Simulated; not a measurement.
ZnSnAs2: response to strain

Base system: ZnSnAs$_{2}$ in the chalcopyrite structure (space group I-42d, No. 122).

Space group I-42d (No. 122); a = 5.8395 Å, b = 5.8395 Å, c = 11.7375 Å, α = 90.00°, β = 90.00°, γ = 90.00°

```csv
atom,site,symmetry,x,y,z
Sn,4b,-4..,0.0000,0.0000,0.5000
As,8d,.2.,0.2242,0.2500,0.1250
Zn,4a,-4..,0.0000,0.0000,0.0000
```
(The calculation used a cell of 8 atoms; values per cell refer to that cell.)

Strains are applied to the cell and any free atomic positions relax.

Level of theory: Kohn–Sham DFT with the PBEsol functional, run with PAW and 420 eV plane waves, scalar-relativistic without spin-orbit coupling.

Notes on the quantities. energy relative to the base: free energy F.

| isotropic strain (%) | energy relative to the base (meV/atom) |
|---|---|
| 0 | 0.0 |
| 0.75 | 2.4 |
| 1.5 | 9.2 |
| 2.25 | ? |
| 3 | 34.7 |

Question: Fit ΔE = Aε² + Bε³ (ε in %) to the rows shown and predict the withheld row.

Answer: Least squares on the printed values gives A = 4.33 and B = -0.16 meV/atom (largest residual 0.0 meV/atom); this predicts 20.1 meV/atom, and the run gives 20.1 meV/atom, in agreement.

The mesh was chosen for an insulator and is coarse for the gapless case. Stability against distortions was not tested. The final runs are not spin-polarised.
